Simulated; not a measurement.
GaAs in the zinc blende type, held in plane at the (001) lattices named and relaxed along the normal at PBE; compressive side. Strains in the second column are counted from a cubic cell with the volume of relaxed GaAs. The relaxed cell itself came out very slightly tetragonal, and the names count from its in-plane lattice, so GaAs -3 % stands at -2.970 %. Left out are strains over 5 %, unequal in-plane strains and gaps under 0.1 eV.

Methods: PBE (plane waves to 420 eV, PAW); HSE06 with spin-orbit coupling (plane waves to 420 eV, PAW). Geometries and values that name no level are of the first. Values not marked SOC have no spin–orbit coupling; PBE gaps are too small against experiment. HSE06 ran on meshes of its own (4×4×3); its edges and gaps are taken over the mesh and over extra points off it, mostly where PBE has its edges.

```tsv
in-plane lattice of	in-plane strain (%)	HSE06+SOC gap (eV)
GaP	-4.160	1.12
AlAs -3 %	-3.280	1.09
GaP +1 %	-3.200	1.09
GaAs -3 %	-2.970	1.08
GaP +2 %	-2.240	1.04
GaAs -2 %	-1.970	1.03
Ge -2 %	-1.640	1.01
AlAs -1 %	-1.280	0.99
GaAs -1 %	-0.9700	withheld
AlAs	-0.2800	0.93
```

Question: Fit y = a + b x to the rows shown by least squares, with x the second column and y the third, and predict the withheld row.

Answer: The fit gives a = 0.926 and b = -0.0499, with a root-mean-square miss of 0.006 on the rows shown. At x = -0.9700 it predicts 0.97; the run gives 0.98, a miss of -0.01.
